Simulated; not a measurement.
Start from La$_{2}$O$_{3}$ (space group P-3m1, No. 164; a = 3.906 Å, c = 6.040 Å). Axes: x lies along a and z along c of the hexagonal cell.

The change: compressive biaxial strain of 3.39 % in the plane normal to [001], as in epitaxy on a mismatched substrate; the out-of-plane cell vector and the atoms relax.

Levels (PAW): PBEsol (420 eV, without spin-orbit coupling); PBEsol+SOC (420 eV, with spin-orbit coupling).

The geometry is relaxed with PBEsol.

| Item | Result |
|---|---|
| PBEsol hole mass | 2.2 mₑ out of plane, 1.0 mₑ in plane (at K) |
| PBEsol smallest direct gap | 3.82 eV |
| PBEsol lowest conduction level above the VBM at special points | M 3.59 eV; K 3.82 eV; L 4.11 eV; Γ 4.17 eV |

Question: What does PBEsol+SOC give at this geometry for the hole mass, smallest direct gap and lowest conduction level above the VBM at special points?

Answer: The hole mass becomes 2.3 mₑ out of plane, 1.0 mₑ in plane (at K) (PBEsol: 2.2 mₑ out of plane, 1.0 mₑ in plane (at K)); the smallest direct gap shrinks by 0.013 eV, from 3.82 eV to 3.80 eV; the lowest conduction level above the VBM at special points goes from M 3.59 eV; K 3.82 eV; L 4.11 eV; Γ 4.17 eV to M 3.58 eV; K 3.80 eV; L 4.10 eV; Γ 4.16 eV.

Single points use the geometry relaxed with PBEsol. The spin-orbit shifts are approximate. Masses are band curvatures over ±0.01 Å⁻¹ around the edge. No phonon test of stability was made.
